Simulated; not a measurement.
Input:

End structure of S on the 1x1 (111) surface of fcc Al, one in a 2x2 cell, started at the site 'bridge Al-Al (span 2.9 Å)':

```xyz
17
Lattice="5.7162 0.0000 0.0000 -2.8581 4.9504 0.0000 0.0000 0.0000 26.5000" Properties=species:S:1:pos:R:3 pbc="T T T"
Al     0.0000     1.6501     9.7631
Al    -1.4290     4.1253     9.7631
Al     2.8581     1.6501     9.7631
Al     1.4290     4.1253     9.7631
Al     1.4290     0.8251    12.1036
Al     0.0000     3.3002    12.1036
Al     4.2871     0.8251    12.1036
Al     2.8581     3.3002    12.1036
Al     0.0205     0.0118    14.4286
Al    -1.4304     2.4744    14.3170
Al     2.8352     0.0119    14.4280
Al     1.4279     2.4494    14.4280
Al    -0.0672     1.6893    16.7662
Al    -1.4287     4.0475    16.7662
Al     2.9266     1.6897    16.7661
Al     1.4295     4.1256    16.5981
S      1.4297     0.8254    18.3597
```

Model: 17-atom slab, 7.0 Å thick at the start under the adsorbate (thin: gaps and levels are the slab's own), 6x6x1 mesh, Fermi-Dirac 0.1 eV, dipole correction, 8 atoms held, the rest relaxed; symmetry of the start imposed; spin-polarised, no spin-orbit, no U, no dispersion correction. The starting moment vanished. At the end it is bonded to 3 Al. In PBE it is, or lies within 0.03 eV of, the lowest of the starts that converged.

A negative adsorption energy means that the adsorbate is more stable on the surface than in its reference.

Problem. Predict the change of the work function from PBE run with an electronic-structure code.

Solution. 0.43 eV

Problem. Estimate the adsorption energy against ⅛ S8(g) that PBE returns for this input.

Solution. -1.96 eV

Problem. Predict the change of the step from the bottom to the top vacuum level, against the clean slab from PBE.

Solution. 0.44 eV

Problem. Estimate the work function of the top face that PBE returns for this input.

Solution. 4.46 eV
